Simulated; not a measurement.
Response to strain in Re

The reference is Re in the hcp (Mg type) structure (space group P6_3/mmc, No. 194; a = 2.7764 Å, c = 4.4809 Å; relaxed with 0.1 eV smearing). Axes: x lies along a and z along c of the hexagonal cell.

Strains are applied to the cell and any free atomic positions relax.

The values are results of plane-wave PAW DFT at the PBE level (unnamed code 420 eV), scalar-relativistic without spin-orbit coupling, not measurements.

Notes on the quantities. energy relative to the base: free energy F.

| uniaxial strain ε_xx (%) | energy relative to the base (meV/atom) |
|---|---|
| -3 | 27.7 |
| -2.5 | 18.9 |
| -2 | 11.9 |
| -1.5 | 6.6 |
| -1 | 2.9 |
| -0.5 | ? |
| 0 | 0.0 |

Task: Fit ΔE = Aε² + Bε³ (ε in %) to the rows shown and predict the withheld row.

Result: Least squares on the printed values gives A = 2.78 and B = -0.100 meV/atom (largest residual 0.0 meV/atom); this predicts 0.7 meV/atom, and the run gives 0.7 meV/atom, in agreement.

Whether these cells are dynamically stable was not tested. The final runs are not spin-polarised.
